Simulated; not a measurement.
Take K₂Sn₂O₃ (space group R-3m, No. 166; a = 6.022 Å, c = 14.089 Å (hexagonal axes)) as the base.

Perturbation: Se takes the place of O on all its sites; the structure is relaxed again.

Levels (PAW): PBEsol (420 eV, no spin-orbit coupling); PBEsol+SOC (420 eV, spin-orbit coupling included).

The geometry is relaxed with PBEsol.

| Property | Result |
|---|---|
| PBEsol band gap | 0.38 eV |
| PBEsol smallest direct gap | 0.50 eV |
| PBEsol hole mass | 0.62 mₑ along k, 0.50 mₑ across (at T) |

Q: Predict the band gap, smallest direct gap and hole mass from PBEsol+SOC.

A: The band gap shrinks by 0.09 eV to 0.29 eV; the smallest direct gap drops by 0.103 eV (0.50 eV → 0.39 eV); the hole mass goes from 0.62 mₑ along k, 0.50 mₑ across (at T) to 0.64 mₑ along k, 0.43 mₑ across (at T).

Single points use the geometry relaxed with PBEsol. Differences between runs with and without spin-orbit coupling are approximate. Effective masses come from finite differences of ±0.01 Å⁻¹. Along k means along the line from Γ to the band edge. Stability against distortions was not tested. As relaxed here, K2Sn2Se3 is a hypothetical phase, not in the database extracts checked. K2Sn2Se3 changed shape or symmetry markedly on relaxing and may have left the parent's structure type. The zero or small gap of K2Sn2Se3 can change with the level of theory.
